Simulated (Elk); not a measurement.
## Variants of one calculation on LiCrO₂ (R-3m, 4 atoms in the cell)

```xyz
4
Lattice="1.4551 0.8401 4.7362 -1.4551 0.8401 4.7362 0.0000 -1.6802 4.7362" Properties=species:S:1:pos:R:3 pbc="T T T"
Li     0.0000     0.0000     0.0000
Cr     0.0000     0.0000     7.1043
O      0.0000     0.0000     3.4368
O      0.0000     0.0000    10.7718
```
Moments meant for the start (each program seeds them in its own way; μB, in the order of the atoms Li Cr O O): 0.0 3.0 0.0 0.0.

Base run A: PBEsol, all-electron FP-LAPW, Elk's shipped species files, LAPW+lo basis in Elk 10.2.4, self-consistent single point.

Its settings: xctype = 22; spinpol = true; rgkmax = 7.5; stype = 0; swidth = 0.00183747 Ha; ngridk = 5 5 5; vkloff = 0.5 0.5 0.5; reducebf = 0.7; gmaxvr = 16 1/bohr; nxoapwlo = 1; rmtscf = 0.84; nempty = 8 per atom; bfcmt = [[0.0, 0.0, 0.0], [0.0, 0.0, -1.5], [0.0, 0.0, 0.0], [0.0, 0.0, 0.0]].

The starting cell comes from a database of computed structures (which also holds hypothetical and non-ambient phases and stackings), without a prior relaxation at this level. Its lattice was rescaled by a random factor within 2.5 % of one. With one magnetic atom in the cell only a parallel order is possible. Values depend on the basis (sphere radii, cutoffs, local orbitals), which need not be converged.

ΔE is the total energy (no entropy term) per atom less that of run A. A dash stands where there is no value to compare (another energy zero or no entropy term, no result, no spin, no clean gap, or a mesh too coarse for one). Total energies depend on the potentials, the functional and any Hubbard or dispersion term, so they are compared only between runs that share all of them.

Run A gave: size of the net moment (μB/atom) 0.75; k-points 19; basis size 419.

Runs:
- B: dft+u: default → [[1, 1], [2, 2, 0.073499, 0.0]] Ha [PBEsol+U]
- C: rgkmax: 7.5 → 9.19
- D: lattice scaled by 1.015; rgkmax: 7.5 → 5.81
- E: ngridk: 5 5 5 → 2 2 2; vkloff: 0.5 0.5 0.5 → default
- F: isgkmax: default → -2
- G: fsmtype: default → 1; momfix: default → 0 0 1.5 muB

Task: What does run G change against A?

Result: The total energy goes up by 164 meV/atom, no clean gap remains on the mesh (levels overlap or are partly filled), against 0.95 eV before and the size of the net moment goes from 0.75 to 0.37 μB/atom.

```tsv
run	ΔE (meV/atom)	size of the net moment (μB/atom)	k-points	basis size
A	0.00	0.75	19	419
B	–	0.75	19	419
C	-30.3	0.75	19	740
D	501.2	0.75	19	224
E	51.7	0.75	4	409
F	268.2	0.75	19	254
G	164.4	0.37	19	419
```
